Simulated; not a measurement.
We look at the strain energy of Ge, cell A over cell B. The value is E(A) − E(B), in meV per atom.

A: Ge (diamond, Fd-3m), 4 atoms in the cell, strained: lattice held at the given values, k-point mesh 5×7×7 on the run's own vectors.
```
CELL_PARAMETERS angstrom
      5.65550     0.00000     0.00000
      0.00000     3.99904     0.00000
      0.00000     0.00000     4.00258
ATOMIC_POSITIONS crystal
  Ge 0.00000 0.00000 0.00000
  Ge 0.25000 0.50000 0.00000
  Ge 0.50000 0.50000 0.50000
  Ge 0.75000 0.00000 0.50000
```

B: Ge (diamond, Fd-3m), 2 atoms in the cell, lattice relaxed with PBE and kept at every level, k-point mesh 10×10×10 on the run's own vectors.
```xyz
2
Lattice="0.0000 2.8799 2.8799 2.8799 0.0000 2.8799 2.8799 2.8799 0.0000" Properties=species:S:1:pos:R:3 pbc="T T T"
Ge     2.8799     2.8799     2.8799
Ge     4.3199     4.3199     4.3199
```

Plane-wave PAW calculations with the program, its default PAW set, cutoff 420 eV, 500 eV for r2SCAN. The structures are at rest with PBE, within the held lattices; other levels are single points on them. HSE06 runs on coarser k-point meshes, mended by the PBE difference between the two meshes. Neutral cells; Fermi-Dirac smearing of at most 0.05 eV in the solids, energies taken to zero width. The lattices are those relaxed with PBE or held as stated, so at other levels the solids can be strained, which adds to the spread. A dispersion term (D3(BJ), or D4 for r2SCAN) was computed beside these levels and is taken off wherever the name lacks it. Static lattices, no vibrational contributions. The state moves with the level: A is free of partly filled levels with r2SCAN but metallic or partly filled with PBE. The state moves with the level: A is free of partly filled levels with HSE06 but metallic or partly filled with PBE.

Task: What is the computed value (r2SCAN)?

Result: -7 meV/atom for A less B, so the compressed cell A lies lower. This is no true strain energy at this level: B has PBE's relaxed lattice, which is too wide for r2SCAN.

Task: How does the value move with the functional?

Result: 
```
Functional  value (meV/atom)  less r2SCAN
----------  ----------------  -----------
PBE                       16           23
HSE06                     -6            1
```

The levels span 23 meV/atom, from r2SCAN (-7) to PBE (16). They disagree on the sign because B is relaxed only for PBE; r2SCAN and HSE06 favour a smaller lattice, nearer to that of A.
